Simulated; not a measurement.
LaN in the rock salt structure (space group Fm-3m, No. 225; a model cell)

```
CELL_PARAMETERS angstrom
      0.00000     2.65522     2.65522
      2.65522     0.00000     2.65522
      2.65522     2.65522     0.00000
ATOMIC_POSITIONS crystal
  La 0.50000 0.50000 0.50000
  N  0.00000 0.00000 0.00000
```

The values are results of PBE (PAW; 420 eV plane waves; spin-orbit coupling left out), not measurements. Settings: 15×15×15 k-points, 0.05 eV Fermi–Dirac smearing.

```yaml
volume_per_atom: 18.72 Å³
density: 6.78 g/cm³
band_gap: zero
total_energy: -3318.325 eV/atom (σ→0; compares only within this code and set-up)
```

No phonon test of stability was made. The base started in P3_121 and relaxed to Fm-3m at this level. All final runs are without spin polarisation. The zero or small gap of LaN can change with the level of theory.
